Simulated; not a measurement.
The starting structures come from a database of crystals and need not be the phases stable at ambient conditions.

 Where the default PAW files enter, the runs use the earlier of the program's two default sets.

By LDA and PBEsol, the system below comes out a metal.

Input:

```
Ti
1.0
    4.59851     0.00000     0.00000
   -2.29926     3.98243     0.00000
    2.29926     1.32748     0.93867
Ti
1
Direct
  0.00000   0.00000   0.00000
```

Space group of this cell: Im-3m, bcc (W type). The cell is taken as given; by PBEsol its mean pressure is -4.1 GPa.

The current runs along the normal of the first two printed vectors, the (111) plane. All runs by the program, plane waves and PAW, without spin-orbit coupling; the base is PBEsol. G/A is the ballistic conductance per area of the perfect crystal, averaged over 0.1 eV about the Fermi level on a 24×24 mesh of wavevectors across the current. Differences of a few hundredths can stem from this mesh.

```
run                                                      mean pressure (GPa)  G/A, both spins (10¹⁵ S/m²)
-------------------------------------------------------  -------------------  ---------------------------
base                                                                    -4.1                         1.56
all lengths scaled by 0.98                                               2.6                            ?
all lengths scaled by 1.02                                              -9.4                         1.50
lda in place of pbesol                                                  -8.5                         1.59
lengths across the current scaled by 0.98, ions clamped                  0.2                            ?
lengths along the current scaled by 1.03, ions clamped                  -6.9                         1.58
```

Q: Some entries are withheld; supply them.

A: 
- all lengths scaled by 0.98, G/A, both spins (10¹⁵ S/m²): 1.63
- lengths across the current scaled by 0.98, ions clamped, G/A, both spins (10¹⁵ S/m²): 1.64
